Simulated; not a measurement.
Surface: Si(111) 1x1 surface, 6 top atoms, 3 bilayers, bottom bilayer H-capped and fixed, every top atom capped by F; cell 11.5 x 6.6 Å; about 7 Å thick over the host's atoms, 18 atoms held. All values below come from PBE-D3(BJ) (plane waves to 420 eV, PAW). Sampling: 1x2x1 k points. The lowest adsorbed state was run with spin polarisation and ended without a moment. A thicker slab, a larger cell or a denser mesh can move such energies by a tenth of an eV or more. Electronic energies at 0 K: ends relaxed, saddle points by climbing-image NEB or a search from the band's top, no zero-point energy. The ends were relaxed from one prepared geometry each.

Elementary step: SiH2 inserts into the Si-F bond.

Top of the path, atoms near the reaction:

```
atom    x (Å)  y (Å)   z (Å)
------  -----  -----  ------
Si(17)  5.816  3.382   9.610
Si(18)  5.764  1.145   8.795
Si(19)  3.872  4.408   8.769
F(31)   6.422  2.761  11.203
Si(35)  7.698  4.449   8.735
Si(b0)  5.442  4.176  12.209
H(b1)   4.215  3.525  11.528
H(b2)   5.813  4.862  10.805
```

A partial Hessian moves only the atoms 17, 18, 19, 31, 35, b0, b1, b2; the rest stay at rest.

Task: What modes does it give at the top, and is this a first-order saddle within these atoms?

Result: 80i, 81, 88, 128, 184, 194, 208, 316, 355, 361, 364, 373, 375, 382, 388, 428, 455, 488, 512, 758, 909, 981, 1682, 1925 cm^-1. One clearly imaginary mode, so it is.

Task: At the start the same atoms give 64, 90, 130, 141, 186, 203, 224, 239, 311, 358, 370, 374, 386, 393, 395, 461, 490, 512, 646, 764, 809, 902, 1779, 1918 cm^-1. What is the zero-point correction to the barrier, and the harmonic (Vineyard) prefactor?

Result: Zero-point correction -0.01 eV, half the sum of the real modes at the top less that at the start, which turns the barrier of 0.16 eV into 0.14 eV. Prefactor about 4e+12 per second, the product of the start's frequencies over that of the top's real ones, within this small set of atoms; it goes with the uncorrected barrier, not with the corrected one.

This adsorbed start lies 2.31 eV over the lowest state found with the same atoms, in which SiH2 already sits inserted between Si and F.
